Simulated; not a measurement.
Start of a relaxation of fluorite-type CoSi2 (0 0 1) on Si0.875Ge0.125, ordered (0 0 1), Sb on 1 of 2 substrate sites at each interface (film strained to the substrate, started from cuts of the bulks and a machine-learned relaxation), prepared with a machine-learned potential:

```yaml
crystal:
  lattice:
    - [5.50034, 0.00000, -0.00519]
    - [0.00000, 5.50034, 0.06083]
    - [-0.02127, 2.14192, 26.32293]
  atoms:
    - { symbol: Ge, position: [0.09766, 0.91608, 0.17015] }
    - { symbol: Si, position: [0.59524, 0.41822, 0.17136] }
    - { symbol: Sb, position: [0.20005, 0.88039, 0.02009] }
    - { symbol: Si, position: [0.74997, 0.33247, 0.01527] }
    - { symbol: Si, position: [0.61761, 0.97686, 0.06495] }
    - { symbol: Si, position: [0.08378, 0.44279, 0.06495] }
    - { symbol: Si, position: [0.84161, 0.68140, 0.11747] }
    - { symbol: Si, position: [0.35538, 0.19518, 0.11751] }
    - { symbol: Ge, position: [0.09760, 0.82411, 0.38089] }
    - { symbol: Si, position: [0.59978, 0.32703, 0.37958] }
    - { symbol: Si, position: [0.34874, 0.64191, 0.22396] }
    - { symbol: Si, position: [0.84402, 0.14669, 0.22362] }
    - { symbol: Si, position: [0.59676, 0.87238, 0.27555] }
    - { symbol: Si, position: [0.09654, 0.37132, 0.27555] }
    - { symbol: Si, position: [0.84517, 0.59703, 0.32715] }
    - { symbol: Si, position: [0.35008, 0.10179, 0.32744] }
    - { symbol: Si, position: [0.35681, 0.54565, 0.43355] }
    - { symbol: Si, position: [0.84263, 0.05857, 0.43354] }
    - { symbol: Si, position: [0.59042, 0.79156, 0.48531] }
    - { symbol: Si, position: [0.11566, 0.26579, 0.48488] }
    - { symbol: Sb, position: [0.92601, 0.57317, 0.54162] }
    - { symbol: Si, position: [0.36140, 0.01510, 0.53942] }
    - { symbol: Co, position: [0.58971, 0.10190, 0.77691] }
    - { symbol: Co, position: [0.08957, 0.60185, 0.77669] }
    - { symbol: Co, position: [0.09100, 0.15121, 0.67590] }
    - { symbol: Co, position: [0.58798, 0.65470, 0.67588] }
    - { symbol: Co, position: [0.59071, 0.01802, 0.97653] }
    - { symbol: Co, position: [0.08188, 0.50890, 0.97655] }
    - { symbol: Co, position: [0.09032, 0.05550, 0.87519] }
    - { symbol: Co, position: [0.59061, 0.55545, 0.87458] }
    - { symbol: Si, position: [0.83544, 0.37033, 0.72921] }
    - { symbol: Si, position: [0.33354, 0.86950, 0.72889] }
    - { symbol: Si, position: [0.32968, 0.36421, 0.72921] }
    - { symbol: Si, position: [0.83086, 0.86400, 0.72922] }
    - { symbol: Si, position: [0.33557, 0.42149, 0.63300] }
    - { symbol: Si, position: [0.83399, 0.92272, 0.63300] }
    - { symbol: Si, position: [0.78041, 0.36597, 0.63063] }
    - { symbol: Si, position: [0.28898, 0.87669, 0.62571] }
    - { symbol: Si, position: [0.84151, 0.28089, 0.92521] }
    - { symbol: Si, position: [0.34351, 0.77939, 0.92373] }
    - { symbol: Si, position: [0.33466, 0.29075, 0.92832] }
    - { symbol: Si, position: [0.83042, 0.78640, 0.92828] }
    - { symbol: Si, position: [0.33889, 0.32590, 0.82778] }
    - { symbol: Si, position: [0.83982, 0.82709, 0.82775] }
    - { symbol: Si, position: [0.83933, 0.32604, 0.82716] }
    - { symbol: Si, position: [0.33868, 0.82685, 0.82721] }
```

Computed with PBE (plane waves to 420 eV, PAW). Scalar-relativistic, without spin–orbit coupling; the runs are not spin-polarised. Its k-point mesh 5×5×1, Fermi–Dirac width 0.05 eV.

Held fixed: cell quantities a, b, gamma; free forces relaxed under 0.04 eV/Å.

Task: What does it relax into, and how much energy is released?

Result: The energy falls by 1.252 eV, and the end has space group P1.

```yaml
crystal:
  lattice:
    - [5.50031, 0.00017, -0.01866]
    - [0.00004, 5.50011, 0.07876]
    - [-0.08561, 2.22692, 26.38953]
  atoms:
    - { symbol: Ge, position: [0.09380, 0.91868, 0.17204] }
    - { symbol: Si, position: [0.58699, 0.42504, 0.17562] }
    - { symbol: Sb, position: [0.23148, 0.84618, 0.02409] }
    - { symbol: Si, position: [0.90008, 0.18203, 0.01387] }
    - { symbol: Si, position: [0.61412, 0.99231, 0.06969] }
    - { symbol: Si, position: [0.06513, 0.44238, 0.06977] }
    - { symbol: Si, position: [0.82940, 0.68419, 0.12070] }
    - { symbol: Si, position: [0.35149, 0.20610, 0.12085] }
    - { symbol: Ge, position: [0.09569, 0.81971, 0.38501] }
    - { symbol: Si, position: [0.59795, 0.32666, 0.38008] }
    - { symbol: Si, position: [0.34291, 0.64531, 0.22766] }
    - { symbol: Si, position: [0.84077, 0.14832, 0.22573] }
    - { symbol: Si, position: [0.59435, 0.87452, 0.27821] }
    - { symbol: Si, position: [0.09284, 0.37003, 0.27820] }
    - { symbol: Si, position: [0.84549, 0.59843, 0.32921] }
    - { symbol: Si, position: [0.34517, 0.09767, 0.33019] }
    - { symbol: Si, position: [0.36091, 0.53431, 0.43554] }
    - { symbol: Si, position: [0.83475, 0.06071, 0.43526] }
    - { symbol: Si, position: [0.58866, 0.78343, 0.48671] }
    - { symbol: Si, position: [0.10902, 0.26207, 0.48672] }
    - { symbol: Sb, position: [0.94787, 0.59356, 0.54290] }
    - { symbol: Si, position: [0.28721, 0.93510, 0.53781] }
    - { symbol: Co, position: [0.58182, 0.10848, 0.77503] }
    - { symbol: Co, position: [0.08099, 0.60723, 0.77582] }
    - { symbol: Co, position: [0.07866, 0.15158, 0.67463] }
    - { symbol: Co, position: [0.57456, 0.65539, 0.67469] }
    - { symbol: Co, position: [0.58881, 0.01615, 0.97406] }
    - { symbol: Co, position: [0.08377, 0.51100, 0.97408] }
    - { symbol: Co, position: [0.08435, 0.05961, 0.87483] }
    - { symbol: Co, position: [0.58457, 0.55980, 0.87420] }
    - { symbol: Si, position: [0.83297, 0.38355, 0.72695] }
    - { symbol: Si, position: [0.32783, 0.87858, 0.72661] }
    - { symbol: Si, position: [0.32682, 0.38163, 0.72584] }
    - { symbol: Si, position: [0.82994, 0.87828, 0.72582] }
    - { symbol: Si, position: [0.32803, 0.42364, 0.62808] }
    - { symbol: Si, position: [0.82244, 0.92933, 0.62809] }
    - { symbol: Si, position: [0.78095, 0.38089, 0.62993] }
    - { symbol: Si, position: [0.36461, 0.96652, 0.62564] }
    - { symbol: Si, position: [0.83290, 0.28959, 0.92290] }
    - { symbol: Si, position: [0.33842, 0.78428, 0.92297] }
    - { symbol: Si, position: [0.33697, 0.28879, 0.92493] }
    - { symbol: Si, position: [0.83332, 0.78533, 0.92491] }
    - { symbol: Si, position: [0.33194, 0.33188, 0.82561] }
    - { symbol: Si, position: [0.83251, 0.83461, 0.82560] }
    - { symbol: Si, position: [0.83402, 0.33248, 0.82471] }
    - { symbol: Si, position: [0.33274, 0.83585, 0.82457] }
```
